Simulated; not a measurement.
Worked example: self-consistent single point of GeTe (R3m, 2 atoms in the cell) in the unnamed code.

Level of theory: PBE, norm-conserving files (source: dft) (plane waves; the unnamed code).

```
CELL_PARAMETERS angstrom
      2.04716     1.18193     3.59588
     -2.04716     1.18193     3.59588
      0.00000    -2.36386     3.59588
ATOMIC_POSITIONS crystal
  Ge 0.99223 0.99223 0.99223
  Te 0.52878 0.52878 0.52878
```

Reference input (self-consistent single point, DFT, PBE, plane waves, PAW files): basis.ecutwfc = 420 eV; kpoints.mp_grid.grid = 5 5 5; hamiltonian.xc = pbe; hamiltonian.pseudopotentials = {kind: paw} (an earlier, softer set of the program's PAW files); scf.occupations.method = gaussian; scf.occupations.width = 0.05 eV. This run's input differs from it in these lines:

Unnamed-code input:
```diff
@@ -9,4 +9,2 @@
     - { symbol: Te, position_ang: [-0.000000, -0.000001, 5.704258] }
-basis:
-  ecutwfc: 420.0 eV
 kpoints:
@@ -17,4 +15,4 @@
   pseudopotentials:
-    paw: { folder: ./paw }
-    kind: paw
+    kind: nc
+    source: dft
 scf:
```

Output (repeated stretches shortened):

```
SCF iter   1: F=—  HF=-5394.204005 eV  |F-HF|=—  |Δ(HF+E_count)|=         —  Δρ=1.65e-2  dr2=1.27e-1  ethr=3.10e-3  ⟨swp⟩=9.6  Hψ=2522  notcnv=0
all-band conjugate gradients solve this SCF's bands
preconditioner: auto → none
SCF iter   2: F=—  HF=-5394.191548 eV  |F-HF|=—  |Δ(HF+E_count)|=   1.25e-2  Δρ=7.70e-3  dr2=2.38e-2  ethr=4.22e-4  ⟨swp⟩=4.9  Hψ=996  notcnv=0
SCF iter   3: F=—  HF=-5394.192046 eV  |F-HF|=—  |Δ(HF+E_count)|=   4.98e-4  Δρ=3.18e-3  dr2=4.91e-3  ethr=7.93e-5  ⟨swp⟩=3.6  Hψ=621  notcnv=0
SCF iter   4: F=—  HF=-5394.191739 eV  |F-HF|=—  |Δ(HF+E_count)|=   3.06e-4  Δρ=4.18e-4  dr2=6.72e-5  ethr=1.64e-5  ⟨swp⟩=3.5  Hψ=687  notcnv=0
SCF iter   5: F=—  HF=-5394.191611 eV  |F-HF|=—  |Δ(HF+E_count)|=   1.28e-4  Δρ=1.37e-4  dr2=4.22e-6  ethr=2.24e-7  ⟨swp⟩=3.6  Hψ=821  notcnv=0
SCF iter   6: F=—  HF=-5394.191611 eV  |F-HF|=—  |Δ(HF+E_count)|=   5.15e-7  Δρ=3.22e-5  dr2=2.54e-7  ethr=1.41e-8  ⟨swp⟩=2.6  Hψ=607  notcnv=0
SCF iter   7: F=-5394.191611 eV  HF=-5394.191611 eV  |F-HF|=6.69e-9  |Δ(HF+E_count)|=   1.35e-7  Δρ=8.64e-6  dr2=2.87e-8  ethr=3.33e-10  ⟨swp⟩=10.9  Hψ=2317  notcnv=0
SCF 1 converged in 7 iterations: F = -5394.191611 eV  dr2 = 2.87e-8
Free energy (F): -5394.191611 eV
Internal energy: -5394.191611 eV  (E = F + TS)
E sigma→0 (E₀):  -5394.191611 eV
Fermi energy:    10.696100 eV
--- Forces (eV/Å), atoms counted from 1 ---
  atom   1  Ge     0.00000000    -0.00000002     0.36849927
  atom   2  Te     0.00000000     0.00000002    -0.36852496
--- Stress (GPa, compression-positive) ---
        5.325546       0.000000       0.000000
        0.000000       5.325546       0.000000
        0.000000       0.000000       3.712907
  P = ⅓ Tr σ = 4.7880 GPa (47.880 kbar)
  The stress holds the Pulay correction. Without it, at fixed plane waves, as pw.x and ABINIT print it: P = 4.7784 GPa
```

The run converged in 7 iterations. Against the reference run the pressure stays at 4.79 GPa, the largest force hardly changes (0.367 to 0.369 eV/Å) and the gap on the mesh moves little (0.681 to 0.680 eV). The full log also holds: “WARN basis.ecutwfc = 1120 eV, the default”.

The starting cell comes from a database of computed structures (which also holds hypothetical and non-ambient phases and stackings), without a prior relaxation at this level. Its lattice was rescaled by a random factor within 2.5 % of one. Spin-orbit coupling is off. With a pressure of about 5 GPa the cell is away from its equilibrium volume at this level. The unnamed code's pressure includes its estimate of the finite-basis (Pulay) stress.
